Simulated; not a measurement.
System: Cd vacancy in zinc-blende CdTe (charge state -2). Method: PBE, PAW (plane waves to 420 eV).

Settings: 64 host sites, the relaxed PBE lattice, one k-point at (0.250, 0.250, 0.250), smearing 0.01 eV, spin-restricted, no image-charge correction. Energies are static. Spin-orbit coupling is left out. The charge state is imposed; whether it is stable for some Fermi level was not computed. Forms of the defect that were not tried may lie lower.

Barriers: single points on a 2×2×2 k-point mesh shifted by half a step at the bands' geometries.

The only route run: one Cd atom jumps into the vacancy from a nearby Cd site; the atom moves 4.48 Å along (0.00, 0.48, -0.48) of the unit cell; the moving atom starts with neighbours Te at 2.81, 2 Te at 2.90, Te at 2.91 Å and ends with Te at 2.81, 2 Te at 2.90, Te at 2.91 Å. Its barrier is 1.08 eV. The saddle point's order was not checked. The defect has 12 equivalent sites to jump to, 4.68 Å away. Attempt frequency: take 10 THz as a typical guess.

**Question.** Estimate the defect's diffusion coefficient at 600 K, how far it wanders in 1 s, and how much an error of 0.1 eV in the barrier would matter.

**Answer.** kT = 0.0517 eV, so each jump happens at Γ = ν exp(−E/kT) = 1.0e13 × exp(−20.89) ≈ 8.5e+03 s⁻¹. For uncorrelated jumps in a cubic host D = z λ² Γ / 6 = 12 × (4.68e-8 cm)² × 8.5e+03 / 6 ≈ 3.7e-11 cm²/s. The root-mean-square distance is √(6Dt), somewhat more than 100 nm. An error of 0.1 eV changes D by a factor exp(0.1/kT) ≈ 6.9, and the distance by its square root. This is the isolated defect's own diffusivity; trapping, its concentration and zero-point motion are left out.
